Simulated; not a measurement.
Worked example: self-consistent single point of simple cubic atomic hydrogen (no H2 molecules; Pm-3m, 1 atom in the cell) in the unnamed code.

Method: PBEsol, default PAW files made with PBE (plane waves; the unnamed code).

```
CELL_PARAMETERS angstrom
      1.49777     0.00000     0.00000
      0.00000     1.49777     0.00000
      0.00000     0.00000     1.49777
ATOMIC_POSITIONS crystal
  H  0.00000 0.00000 0.00000
```

Reference input (self-consistent single point, DFT, LDA (PW92), plane waves, default PAW files made with PBE): kpoints.mp_grid.grid = 17 17 17; kpoints.mp_grid.shift = 0.5 0.5 0.5; hamiltonian.xc = lda; hamiltonian.pseudopotentials = {kind: paw} (the program's default PAW files); scf.occupations.method = fermi_dirac; scf.occupations.width = 0.0073 Ry. This run's input differs from it in these lines:

Unnamed-code input:
```diff
@@ -10,3 +10,3 @@
 hamiltonian:
-  xc: lda
+  xc: pbesol
   pseudopotentials: { kind: paw }
```

Output, abridged:

```
SCF iter   1: F=—  HF=-14.700814 eV  |F-HF|=—  |Δ(HF+E_count)|=         —  Δρ=2.43e-3  dr2=3.11e-5  ethr=1.77e-3  ⟨swp⟩=4.0  Hψ=6582  notcnv=0
all-band conjugate gradients solve this SCF's bands
preconditioner: auto → none
SCF iter   2: F=—  HF=-14.701051 eV  |F-HF|=—  |Δ(HF+E_count)|=   2.37e-4  Δρ=1.31e-3  dr2=1.00e-5  ethr=3.11e-6  ⟨swp⟩=1.0  Hψ=2145  notcnv=0
SCF iter   3: F=—  HF=-14.701135 eV  |F-HF|=—  |Δ(HF+E_count)|=   8.43e-5  Δρ=1.64e-4  dr2=3.07e-7  ethr=1.00e-6  ⟨swp⟩=1.0  Hψ=1559  notcnv=0
   [... lines left out ...]
SCF iter   4: F=-14.701135 eV  HF=-14.701135 eV  |F-HF|=1.50e-9  |Δ(HF+E_count)|=   1.49e-7  Δρ=5.77e-5  dr2=4.30e-8  ethr=3.07e-8  ⟨swp⟩=1.0  Hψ=1553  notcnv=0
iter 5 did not close the SCF: its close was put off for the readings that it lacked (scf_convergence_deferred on its scf_iter line)
SCF iter   5: F=-14.701135 eV  HF=-14.701135 eV  |F-HF|=1.56e-11  |Δ(HF+E_count)|=   1.50e-9  Δρ=3.59e-6  dr2=1.59e-10  ethr=4.30e-9  ⟨swp⟩=1.0  Hψ=1553  notcnv=0
SCF iter   6: F=-14.701135 eV  HF=-14.701135 eV  |F-HF|=6.22e-14  |Δ(HF+E_count)|=  1.56e-11  Δρ=4.28e-8  dr2=1.31e-14  ethr=1.59e-11  ⟨swp⟩=1.0  Hψ=2708  notcnv=0
SCF 1 converged in 6 iterations: F = -14.701135 eV  dr2 = 1.31e-14
Free energy (F): -14.701135 eV
Internal energy: -14.697252 eV  (E = F + TS)
E sigma→0 (E₀):  -14.699194 eV
Entropy (-TS):   -0.003883 eV (-3.883 meV/atom)
Fermi energy:    2.081796 eV
--- Forces (eV/Å), atoms counted from 1 ---
  atom   1  H      0.00000000    -0.00000000     0.00000000
--- Stress (GPa, compression-positive) ---
       -9.437348       0.000000       0.000000
        0.000000      -9.437348       0.000000
        0.000000       0.000000      -9.437348
  P = ⅓ Tr σ = -9.4373 GPa (-94.373 kbar)
  The stress holds the Pulay correction. Without it, at fixed plane waves, as pw.x and ABINIT print it: P = -10.0168 GPa
```

The run converged in 6 iterations. Against the reference run the pressure goes from -9.60 to -9.44 GPa.

The starting cell was generated: these elements placed on a structure prototype, without a prior relaxation; it need not be a known phase or ordering of this composition. With a pressure of about -9 GPa the cell is away from its equilibrium volume at this level. The unnamed code's pressure includes its estimate of the finite-basis (Pulay) stress. Without the estimate this run gives -10.02 GPa.
